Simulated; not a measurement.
Functionals compared on H on the 1x1 (111) surface of rock-salt TiN (cut with top plane Ti), one in a 2x2 cell, started at the site 'bridge Ti-Ti (span 3.0 Å)', in the program (plane waves, PAW). The structure was relaxed with PBE; the other rows are single points on it, each with its references at the same level. Cutoff 420 eV (500 eV for r2SCAN).

Host crystal: rock-salt TiN, a metal or without a clear band gap (PBE).

Model: 29-atom slab, 7.2 Å thick at the start under the adsorbate (thin: gaps and levels are the slab's own), 5x5x1 mesh, Fermi-Dirac 0.1 eV, dipole correction, 12 atoms held, the rest relaxed; held to the start's symmetry, so lower structures may exist; no spin, no spin-orbit, no U, no dispersion correction. At the end it is bonded to 3 Ti. In PBE it is, or lies within 0.03 eV of, the lowest of the starts that converged. These notes are the PBE run's. Adsorption energies are against ½ H2(g). A negative adsorption energy means that the adsorbate is more stable on the surface than in its reference.

```tsv
functional	adsorption energy (eV)	work function of the top face (eV)	change of the work function (eV)	rough cost of the single point
PBE	-1.34	4.56	-0.09	–
RPBE	-1.22	4.43	-0.10	roughly 110 core-seconds
r2SCAN	?	?	?	about 4 core-minutes (a rough figure)
```

Task: What belongs in the gaps?

Result: 
- r2SCAN, adsorption energy (eV): -1.50
- r2SCAN, work function of the top face (eV): 4.67
- r2SCAN, change of the work function (eV): -0.12

The program is a code for electronic structure.
